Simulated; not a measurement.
## Amorphous carbon (C64)

It comes from a melt-quench run on a machine-learned potential (CHGNet), relaxed afterwards by DFT. The hot cell started wider than the set density and was brought back towards it in steps. It is the lowest in DFT energy of 2 quenches. It is a model cell: composition and starting density were chosen by hand, and all elements were melted together. The geometry includes D3(BJ) dispersion. It was annealed in between by ab initio MD, 161 steps of 1.0 fs from 2475 K.

The numbers are results of PBE-D3(BJ), scalar-relativistic without spin-orbit coupling (plane waves to 420 eV, PAW), not measurements. Geometry, pressure, stress and energy are those of the PBE run. Its sampling: a 2×2×2 Γ-centred mesh; Fermi-Dirac width 0.01 eV; collinear spin, started from moments on atoms (at the end a net moment of 1.8 μB, with unpaired spins of both signs, a broken-symmetry state; no other order was tried). In the spin-polarised cell the level spacing at the Fermi energy can part levels of unlike spin. The levels at the Fermi energy are partly filled. A closed spacing in one fast-quenched cell at PBE doesn't show the material to be a metal.

The number of atoms in the cell is 64. The density (volume relaxed, with D3(BJ)) comes out as 1.85 g/cm³ and the volume per atom comes out as 10.80 Å³. The pressure on a 2×2×2 Γ-centred mesh comes out as 0.3 kbar and the largest force and stress component on that mesh (the relaxation ran on one k-point at (1/4, 1/4, 1/4)) is 0.47 eV/Å and 0.2 GPa. The energy relative to graphite (lowest mix at this level among the phases computed, not always the ambient ones) comes out as 0.745 eV/atom, the level spacing at the Fermi energy on a 2×2×2 Γ-centred mesh (PBE) is within the smearing (under twice its width) and the net moment comes out as 1.76 μB (unpaired spins of both signs, a broken-symmetry state).

Bonds are counted up to C-C 1.72 Å.

- Mean coordination of C: 2.88 (10 with 2, 52 with 3, 2 with 4)
- Mean C-C bond: 1.430 Å (spread 0.063 Å, 92 counted)
- Bond angle at C: mean 120.7°, spread 15.8°

Its density started from a set value of 1.83 g/cm³. Cooling (nominally 2100 K/ps over its main leg) ran many orders faster than in experiment, which tends to leave more defects and strain. Values belong to this one cell and scatter from quench to quench. Volume and shape were free in the relaxation. On a 2×2×2 Γ-centred mesh force components of up to 0.47 eV/Å stay, since the relaxation ran on one k-point at (1/4, 1/4, 1/4).
